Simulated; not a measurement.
## Input and output of a self-consistent single point for CoSn (P6/mmm, 6 atoms in the cell) (unnamed code)

Level of theory: PBE, PAW files (plane waves; the unnamed code).

The input file:

Unnamed-code input:
```yaml
crystal:
  lattice:
    - [5.247614, 0.000000, 0.000000]
    - [-2.623807, 4.544567, 0.000000]
    - [0.000000, 0.000000, 4.188846]
  atoms:
    - { symbol: Co, position: [0.000000, 0.500000, 0.000000] }
    - { symbol: Co, position: [0.500000, 0.000000, 0.000000] }
    - { symbol: Co, position: [0.500000, 0.500000, 0.000000] }
    - { symbol: Sn, position: [0.666667, 0.333333, 0.500000] }
    - { symbol: Sn, position: [0.333333, 0.666667, 0.500000] }
    - { symbol: Sn, position: [0.000000, 0.000000, 0.000000] }
basis:
  ecutwfc: 420.0
kpoints:
  mp_grid:
    grid: [6, 6, 7]
hamiltonian:
  xc: pbe
  pseudopotentials:
    paw: { folder: ./paw }
    kind: paw
scf:
  occupations:
    method: fermi_dirac
    width: 0.1
output:
  forces: true
  eigenvalues: true
  stress: true
```

Output, abridged:

```
WARN the atoms were moved onto the symmetric positions of the space group found under crystal.symmetry.tolerance 1.0e-5 (fractional …
WARN dft: RAYON_NUM_THREADS=1 ignored (pool sized by the plan → 1); use --threads N
Pseudopotentials: kind: paw
Pseudopotential: Co, paw, valence charge 17
Pseudopotential: Sn, paw, valence charge 14
Crystal: 6 atoms, lattice volume = 99.896 Å³
Basis set: ecut = 420 eV, 1939 PW (Γ), exchange–correlation on 72×72×60 points (8 copies of the dense FFT grid, shifted against one another)
Bands: 56, of which v1, the nominal top of the filled ones, is band 47 counted from 1 (46 counted from 0)
Symmetry: 24 space group operations
Space group: P6/mmm (ITA 191), of the structure as read, at distance tolerance 4.6e-5 Å
k-points: 28 of 252
Initial density: superposition of atomic densities (chi_scale 0.1, normalization cell, long waves kept (reshape's long-wave potential 0.00 eV rms))
Initial wavefunctions: pseudopotential atomic-orbital guess
Eigensolver: davidson
Functional: x = pbe(κ = 0.804, μ = 0.2195149727645171), c = pbe(β = 0.06672455060314922)
SCF iter   1: F=—  HF=-33459.911273 eV  |F-HF|=—  |Δ(HF+E_count)|=         —  Δρ=2.43e-1  dr2=6.41e1  ethr=3.10e-3  ⟨swp⟩=6.5  Hψ=5848  notcnv=0  defer=9
all-band conjugate gradients solve this SCF's bands
preconditioner: auto → Kerker (q_TF=auto, 2.696 Å⁻¹)
SCF iter   2: F=—  HF=-33455.002133 eV  |F-HF|=—  |Δ(HF+E_count)|=    4.91e0  Δρ=9.18e-2  dr2=1.58e1  ethr=3.10e-3  ⟨swp⟩=3.0  Hψ=2695  notcnv=0  defer=51
SCF iter   3: F=—  HF=-33452.420418 eV  |F-HF|=—  |Δ(HF+E_count)|=    2.58e0  Δρ=3.80e-2  dr2=3.27e0  ethr=3.10e-3  ⟨swp⟩=2.9  Hψ=2576  notcnv=0  defer=42
SCF iter   4: F=—  HF=-33451.937443 eV  |F-HF|=—  |Δ(HF+E_count)|=   4.83e-1  Δρ=1.42e-2  dr2=2.34e-1  ethr=3.10e-3  ⟨swp⟩=2.5  Hψ=2027  notcnv=0  defer=30
SCF iter   5: F=—  HF=-33451.888171 eV  |F-HF|=—  |Δ(HF+E_count)|=   4.93e-2  Δρ=4.83e-3  dr2=4.88e-2  ethr=2.51e-4  ⟨swp⟩=2.3  Hψ=2261  notcnv=0  defer=28
SCF iter   6: F=—  HF=-33451.881718 eV  |F-HF|=—  |Δ(HF+E_count)|=   6.45e-3  Δρ=1.61e-3  dr2=4.17e-3  ethr=5.25e-5  ⟨swp⟩=2.7  Hψ=2379  notcnv=0  defer=28
SCF iter   7: F=—  HF=-33451.881717 eV  |F-HF|=—  |Δ(HF+E_count)|=   1.70e-6  Δρ=9.09e-4  dr2=1.21e-3  ethr=4.48e-6  ⟨swp⟩=2.0  Hψ=2383  notcnv=0  defer=28
SCF iter   8: F=—  HF=-33451.881795 eV  |F-HF|=—  |Δ(HF+E_count)|=   7.83e-5  Δρ=4.43e-4  dr2=2.71e-4  ethr=1.30e-6  ⟨swp⟩=2.0  Hψ=2412  notcnv=0  defer=28
SCF iter   9: F=—  HF=-33451.881774 eV  |F-HF|=—  |Δ(HF+E_count)|=   2.08e-5  Δρ=1.13e-4  dr2=1.30e-5  ethr=2.92e-7  ⟨swp⟩=1.8  Hψ=1615  notcnv=0  defer=28
SCF iter  10: F=—  HF=-33451.881793 eV  |F-HF|=—  |Δ(HF+E_count)|=   1.91e-5  Δρ=3.23e-5  dr2=1.27e-6  ethr=1.40e-8  ⟨swp⟩=2.0  Hψ=2007  notcnv=0  defer=28
SCF iter  11: F=—  HF=-33451.881793 eV  |F-HF|=—  |Δ(HF+E_count)|=   8.48e-8  Δρ=9.68e-6  dr2=1.30e-7  ethr=1.37e-9  ⟨swp⟩=2.4  Hψ=2196  notcnv=0  defer=28
SCF iter  12: F=-33451.881793 eV  HF=-33451.881793 eV  |F-HF|=5.25e-9  |Δ(HF+E_count)|=   4.82e-9  Δρ=2.56e-6  dr2=1.45e-8  ethr=1.08e-10  ⟨swp⟩=10.6  Hψ=6467  notcnv=0
SCF 1 converged in 12 iterations: F = -33451.881793 eV  dr2 = 1.45e-8
SCF converged after 12 iterations
Free energy (F): -33451.881793 eV
Harris-Foulkes:  -33451.881793 eV  (|F-HF|=5.25e-9)
Internal energy: -33451.752228 eV  (E = F + TS)
E sigma→0 (E₀):  -33451.817011 eV
Entropy (-TS):   -0.129565 eV (-21.594 meV/atom)
Fermi energy:    15.258372 eV
--- Per-component energies (eV) ---
  E_band       = -944.488264
  E_kinetic    = 1397.307148
  E_local      = -13227.378323  (includes V_loc(G=0)·N_el)
  E_nonlocal   = 1755.750195
  E_hartree    = 6202.312373
  E_xc         = -656.573253
  E_vxc        = -600.517597  (∫ρ·V_xc dr)
  E_paw        = -17845.058091  (= ΣΔE_a)
  E_vpaw       = -2674.276031  (= ΣTr[D̂ρ^β])
  E_aug_tail   = 0.000804  (compensation charges beyond the density's cutoff)
  E_ewald      = -11078.113081
  E_smearing   = -0.129565  (= −TS)
  E_closure    = -0.000000  (closes the sum)
  Σ components = -33451.881793   (vs F -33451.881793, Δ=0.00e0)
--- Forces (eV/Å), atoms counted from 1 ---
  atom   1  Co     0.00000000    -0.00000000     0.00000000
   [... zero for the other atoms too ...]
  max |Σ_I F_I| component: 4.63e-18 eV/Å
--- Stress (GPa, compression-positive) ---
        3.698898       0.000000       0.000000
       -0.000000       3.698898       0.000000
        0.000000       0.000000       4.536719
  P = ⅓ Tr σ = 3.9782 GPa (39.782 kbar)
  The stress holds the Pulay correction. Without it, at fixed plane waves, as pw.x and ABINIT print it: P = 3.9196 GPa
--- Band table (eV; the first three rows and the last of 28) ---
  k-point 0: bands = ["-79.1876", "-79.1735", "-79.1735", "-42.5965", "-42.5310", "-42.5164", "-42.5164", "-42.5144", "-42.5144", "-42.4449", "-42.4449", "-42.4326", "-6.3131", "-6.2071", "-6.2071", "-6.2039", "-6.2039", "-6.1235", "-6.1055", [...]
  k-point 1: bands = ["-79.1876", "-79.1735", "-79.1735", "-42.5964", "-42.5312", "-42.5163", "-42.5163", "-42.5145", "-42.5145", "-42.4449", "-42.4449", "-42.4326", "-6.3094", "-6.2097", "-6.2097", "-6.2029", "-6.2029", "-6.1193", "-6.1193", [...]
  k-point 2: bands = ["-79.1876", "-79.1735", "-79.1735", "-42.5962", "-42.5316", "-42.5163", "-42.5163", "-42.5145", "-42.5145", "-42.4449", "-42.4449", "-42.4326", "-6.3011", "-6.2154", "-6.2154", "-6.2007", "-6.2007", "-6.1417", "-6.1417", [...]
  k-point 27: bands = ["-79.1805", "-79.1805", "-79.1735", "-42.5405", "-42.5405", "-42.5241", "-42.5241", "-42.5163", "-42.4825", "-42.4774", "-42.4539", "-42.4539", "-6.2990", "-6.2879", "-6.2078", "-6.2078", "-6.1800", "-6.1800", "-6.1413", [...]
```

The run converged in 12 iterations.

The starting cell comes from a database of computed structures (which also holds hypothetical and non-ambient phases and stackings), without a prior relaxation at this level. Its lattice was rescaled by a random factor within 2.5 % of one. Spin polarisation is off. With a pressure of about 4 GPa the cell is away from its equilibrium volume at this level. The unnamed code's pressure includes its estimate of the finite-basis (Pulay) stress.
